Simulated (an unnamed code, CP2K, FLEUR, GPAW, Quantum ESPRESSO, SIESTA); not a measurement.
**Code comparison for CsCaH3 (Pm-3m, 5 atoms in the cell)**

Self-consistent single point, at a second geometry (lattice scaled by 0.98). First geometry:

```
CsCaH3
1.0
    4.62119     0.00000     0.00000
    0.00000     4.62119     0.00000
    0.00000     0.00000     4.62119
Cs Ca H
1 1 3
Direct
  0.00000   0.00000   0.00000
  0.50000   0.50000   0.50000
  0.50000   0.00000   0.50000
  0.00000   0.50000   0.50000
  0.50000   0.50000   0.00000
```

Shared settings, as the unnamed code writes them: kpoints.mp_grid.grid = 6 6 6; scf.occupations.method = fermi_dirac; scf.occupations.width = 0.0007 Ry. Potentials and cutoffs stand in the table.

```json
[
 {"code": "unnamed code", "model": "PBEsol, default PAW files made with PBE", "ΔF from the first geometry (meV/atom)": "-3.9", "pressure (GPa)": "0.15", "gap on the mesh (eV)": "2.871", "cutoff": "30.9 Ry"},
 {"code": "GPAW", "model": "PBEsol, GPAW PAW datasets PBEsol (made by gpaw-setup)", "ΔF from the first geometry (meV/atom)": "-3.0", "pressure (GPa)": "0.33", "gap on the mesh (eV)": "2.884", "cutoff": "800 eV"},
 {"code": "Quantum ESPRESSO", "model": "PBEsol, PseudoDojo standard norm-conserving (PBESOL) pseudopotentials", "ΔF from the first geometry (meV/atom)": "-4.1", "pressure (GPa)": "0.16", "gap on the mesh (eV)": "2.873", "cutoff": "75 Ry"},
 {"code": "SIESTA", "model": "GGA PBEsol, numerical atomic orbitals DZP, PseudoDojo PBEsol standard norm-conserving potentials (rewritten from UPF to PSML)", "ΔF from the first geometry (meV/atom)": "18.9", "pressure (GPa)": "3.71", "gap on the mesh (eV)": "4.562", "cutoff": "grid 400 Ry"},
 {"code": "FLEUR", "model": "PBEsol, all-electron FLAPW (FLEUR), scalar-relativistic valence", "ΔF from the first geometry (meV/atom)": "-3.7", "pressure (GPa)": "–", "gap on the mesh (eV)": "2.872", "cutoff": "Kmax 4.7 1/bohr"},
 {"code": "CP2K", "model": "PBEsol, GPW, DZVP-MOLOPT-SR-GTH basis, GTH-PBE potentials (GTH_POTENTIALS)", "ΔF from the first geometry (meV/atom)": "-7.9", "pressure (GPa)": "-0.25", "gap on the mesh (eV)": "2.709", "cutoff": "grid 500 Ry"}
]
```

A dash marks a value that a program does not give, or that is left out as unsure.

Gaps are read on the mesh.

The spread over the programs that give each value: ΔF from the first geometry within 26.8 meV/atom; pressure within 3.96 GPa; gap on the mesh within 1.853 eV.

SIESTA and CP2K use small atom-centred bases, whose incompleteness enters pressures, forces and empty levels differently from a plane-wave cutoff. FLEUR treats all electrons, but the usual bases taken here (sphere radii, linearisation, local orbitals, empty states) were not tested for convergence, so the values are no reference for the others. The unnamed code's pressure is given at a fixed set of plane waves, as the other plane-wave codes print theirs; with its correction for the finite basis it is 0.20 GPa. In the pressure, SIESTA (by 3.55) lies more than 1 GPa from the median of the plane-wave programs. In the gap, SIESTA (by 1.689) and CP2K (by 0.164) lie more than 0.12 eV from the median of the plane-wave programs.

The starting cell comes from a database of computed structures (which also holds hypothetical and non-ambient phases and stackings), without a prior relaxation at this level. For this run, on top of that: lattice scaled by 0.98.

Left out of this page: ABINIT (with a known weakness of the program).

Keys are those of the unnamed code.
